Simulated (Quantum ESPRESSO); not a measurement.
## Convergence series on Sb2Se3 (Pnma, 20 atoms in the cell)

```
Sb2Se3
1.0
   12.64887     0.00000     0.00000
    0.00000     4.09440     0.00000
    0.00000     0.00000    11.98539
Sb Se
8 12
Direct
  0.14032   0.75000   0.03809
  0.85968   0.25000   0.96191
  0.35968   0.25000   0.53809
  0.64032   0.75000   0.46191
  0.03381   0.25000   0.32959
  0.96619   0.75000   0.67041
  0.46619   0.75000   0.82959
  0.53381   0.25000   0.17041
  0.94835   0.75000   0.12753
  0.05165   0.25000   0.87247
  0.55165   0.25000   0.62753
  0.44835   0.75000   0.37247
  0.20533   0.25000   0.19210
  0.79467   0.75000   0.80790
  0.29467   0.75000   0.69210
  0.70533   0.25000   0.30790
  0.62735   0.75000   0.05410
  0.37265   0.25000   0.94590
  0.87265   0.25000   0.55410
  0.12735   0.75000   0.44590
```

Computed with PBE, PSlibrary PAW (PBE) pseudopotentials (plane waves; Quantum ESPRESSO).

The starting cell comes from a database of computed structures (which also holds hypothetical and non-ambient phases and stackings), without a prior relaxation at this level. Its lattice was rescaled by a random factor within 2.5 % of one. Spin-orbit coupling is off.

Held fixed: occupations = fixed; potentials = {Sb: Sb.pbe-n-kjpaw_psl.1.0.0.UPF, Se: Se.pbe-n-kjpaw_psl.1.0.0.UPF}; K_POINTS = automatic 1 3 1 0 0 0; nbnd = 60; conv_thr = 1e-11 Ry; mixing_beta = 0.3. Moved along with it: ecutrho.

ΔF is the free energy per atom less that of the last row (60 Ry).

The series runs over ecutwfc = 12 Ry; 15 Ry; 18 Ry; 21 Ry; 24 Ry; 27 Ry; 30 Ry; 34 Ry; 39 Ry; 45 Ry; 52 Ry; 60 Ry.

Task: From which setting on does the gap on the mesh stay within 0.01 eV of the last one?

Result: From ecutwfc = 15 Ry on; the one before it is off by 0.015 eV. The value it settles on is 1.170 eV at this level of theory and with the other settings as held.

Task: From which setting on does the pressure stay within 0.05 GPa of the last one?

Result: From ecutwfc = 24 Ry on; the one before it is off by 0.091 GPa. The value it settles on is -2.26 GPa at this level of theory and with the other settings as held.

```csv
ecutwfc,ΔF (meV/atom),pressure (GPa),largest force (eV/Å),gap on the mesh (eV),plane waves,iterations
12 Ry,107.6,-3.54,0.392,1.155,2943,19
15 Ry,40.5,-2.82,0.419,1.166,4118,20
18 Ry,17.0,-2.49,0.429,1.170,5405,23
21 Ry,7.9,-2.35,0.432,1.171,6841,19
24 Ry,4.6,-2.28,0.433,1.171,8314,20
27 Ry,3.4,-2.26,0.434,1.170,9963,20
30 Ry,2.6,-2.26,0.435,1.170,11634,18
34 Ry,1.75,-2.27,0.436,1.170,14033,21
39 Ry,0.87,-2.27,0.436,1.170,17218,21
45 Ry,0.35,-2.26,0.437,1.170,21343,19
52 Ry,0.16,-2.25,0.437,1.170,26510,20
60 Ry,0.00,-2.26,0.437,1.170,32887,20
```

Gaps are taken between levels on the mesh.
